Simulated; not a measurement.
The complex W vacancy + Mo on the W site in bcc W (the W site; W 2.76 Å away) and its isolated parts, neutral cells.

All values below come from PBE, PAW (plane waves to 420 eV). Cell and caveats: 54-site cell; 4×4×4 shifted k-points; no spin–orbit coupling; not converged in cell size; the relaxation kept the symmetry of the starting site.

```tsv
defect	charge	E_f, elements as references (eV)
W vacancy	0	3.11
Mo on the W site	0	-0.01
W vacancy + Mo on the W site	0	3.08
```

Binding energy, the parts less the complex: 3.11 + -0.01 − (3.08) = 0.02 eV, within the error of this cell, so no clear binding.
